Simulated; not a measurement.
System: BaTiO3 (R3m, No. 160, 5 atoms in the cell; start mp-5020). Method: PBE (plane waves, PAW).

Numerical settings: plane-wave cutoff 520 eV, 8×8×8 k mesh, Fermi–Dirac smearing 0.01 eV, no spin polarisation, scalar-relativistic PAW data made under PBE.

Cell (relaxed at this level):

Space group R3m, hexagonal axes (No. 160); a = 5.727 Å, b = 5.727 Å, c = 7.070 Å, α = 90.00°, β = 90.00°, γ = 120.00°

| atom | site | symmetry | x | y | z |
|---|---|---|---|---|---|
| Ba | 3a | 3m | 0.0000 | 0.0000 | 0.0035 |
| Ti | 3a | 3m | 0.0000 | 0.0000 | 0.5178 |
| O | 9b | .m | 0.1702 | 0.3405 | 0.3166 |
(The calculation used a cell of 5 atoms; values per cell refer to that cell.)

Q: Predict the bulk modulus B0.

A: 
- bulk modulus B0: 94.6 GPa

Note: the bulk modulus is −V dP/dV from two relaxed cells at ±2 % in volume; the relaxation could not lower the start's symmetry, so the cell can be a saddle point above a distorted one.

Spin–orbit coupling is not included.

Computed values are for the static lattice.

A start named mp-… is a Materials Project structure, which need not be a measured phase.
